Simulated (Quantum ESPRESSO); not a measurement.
# Variants of one calculation on ZrO2 (Pca2_1, 12 atoms in the cell)

```xyz
12
Lattice="5.3121 0.0000 0.0000 0.0000 5.1182 0.0000 0.0000 0.0000 5.1273" Properties=species:S:1:pos:R:3 pbc="T T T"
Zr     5.1527     3.7516     3.8454
Zr     0.1594     1.3666     1.2818
Zr     2.4967     1.3666     3.8454
Zr     2.8154     3.7516     1.2818
O      3.3944     4.7701     4.5838
O      1.9177     0.3480     2.0201
O      0.7384     0.3480     4.5838
O      4.5737     4.7701     2.0201
O      4.0956     2.3697     0.0000
O      1.2165     2.7485     2.5636
O      1.4396     2.7485     0.0000
O      3.8725     2.3697     2.5636
```

Base run A: PBEsol, PseudoDojo standard norm-conserving (PBESOL) pseudopotentials in Quantum ESPRESSO 7.5, self-consistent single point.

Its settings: ecutwfc = 85 Ry; occupations = smearing; smearing = marzari-vanderbilt; degauss = 0.019992 Ry; potentials = {Zr: Zr.upf, O: O.upf}; K_POINTS = automatic 3 3 3 0 0 0; conv_thr = 1e-10 Ry; mixing_beta = 0.4.

The starting cell comes from a database of published, mostly measured structures (it also holds non-ambient and calculated ones), without a prior relaxation at this level. Its lattice was rescaled by a random factor within 2.5 % of one. In the base run, with a pressure of about -8 GPa the cell is away from its equilibrium volume at this level.

ΔF is the free energy per atom less that of run A. A dash stands where there is no value to compare (another energy zero or no entropy term, no result, no spin, no clean gap, or a mesh too coarse for one). Absolute energies have different zeros for different potentials, functionals, Hubbard and dispersion terms and are not compared across them.

Runs:
- B: nosym: default → true
- C: vdw_corr: default → grimme-d3; dftd3_version: default → 4; dftd3_threebody: default → false [PBEsol-D3(BJ)]
- D: input_dft: default → rpbe; potentials: PseudoDojo standard norm-conserving (PBE) [RPBE]
- E: K_POINTS: automatic 3 3 3 0 0 0 → automatic 3 3 3 0 0 1
- F: ecutwfc: 85 Ry → 98 Ry
- G: input_dft: default → vdw-df2; potentials: PseudoDojo standard norm-conserving (PBE) [vdW-DF2]
- H: mixing_beta: 0.4 → 0.3
- I: startingwfc: default → atomic

```tsv
run	ΔF (meV/atom)	pressure (GPa)	largest force (eV/Å)	gap on the mesh (eV)	k-points
A	0.00	-7.99	0.260	3.753	8
B	0.00	-7.99	0.260	3.753	14
C	–	-11.29	0.260	3.753	8
D	–	2.44	0.287	3.881	8
E	-0.14	-7.99	0.260	3.837	8
F	-0.13	-7.96	0.260	3.753	8
G	–	9.69	0.303	3.855	8
H	0.00	-7.99	0.260	3.753	8
I	0.00	-7.99	0.260	3.753	8
```

Run C against A: The pressure goes from -7.99 to -11.29 GPa, the largest force stays at 0.260 eV/Å and the gap on the mesh stays at 3.753 eV.

Run E against A: The free energy hardly moves (within 1 meV/atom), the pressure stays at -7.99 GPa, the largest force stays at 0.260 eV/Å and the gap on the mesh goes from 3.753 to 3.837 eV.
